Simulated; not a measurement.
Effect of pressure 30 GPa on GaSe

The reference is GaSe in the beta-GaS type structure (space group P6_3/mmc, No. 194; a = 3.753 Å, c = 16.118 Å; layered, stacked along the Cartesian z axis).

It is then changed as follows: cell and atoms relaxed at a pressure of 30 GPa.

All numbers come from plane-wave PAW DFT at the r2SCAN+rVV10 level (unnamed code 500 eV), no spin-orbit coupling, earlier PAW set. Γ-centred 10×10×2 mesh, Fermi–Dirac width 0.05 eV.

- Volume per atom = 17.50 Å³ (base 24.57 Å³)
- Density = 7.06 g/cm³ (base 5.02 g/cm³)
- Lattice parameter a = 338.6 pm (base 375.3 pm)
- c/a ratio = 4.163 (base 4.295)
- Enthalpy H = E + PV relative to the base's energy = +3.74 eV/atom
- Band gap = zero (base 1.47 eV)

Final structure:

```xyz
8
Lattice="3.3861 0.0000 0.0000 -1.6931 2.9325 0.0000 0.0000 0.0000 14.0969" Properties=species:S:1:pos:R:3 pbc="T T T"
Ga     0.0000     1.9550     2.4017
Ga     1.6931     0.9775     9.4501
Ga     1.6931     0.9775    11.6952
Ga     0.0000     1.9550     4.6468
Se     0.0000     1.9550     8.2286
Se     1.6931     0.9775     1.1802
Se     1.6931     0.9775     5.8683
Se     0.0000     1.9550    12.9168
```

A case with no gap was solved on a k-mesh chosen for an insulator, which is coarse for it. Load acts through the strain it causes; cell and atoms are relaxed under it. Stability against distortions was not tested. No other phases were tried under pressure. All final runs are without spin polarisation. A zero or small gap of GaSe under pressure 30 GPa can be the functional's error rather than a property of the material.
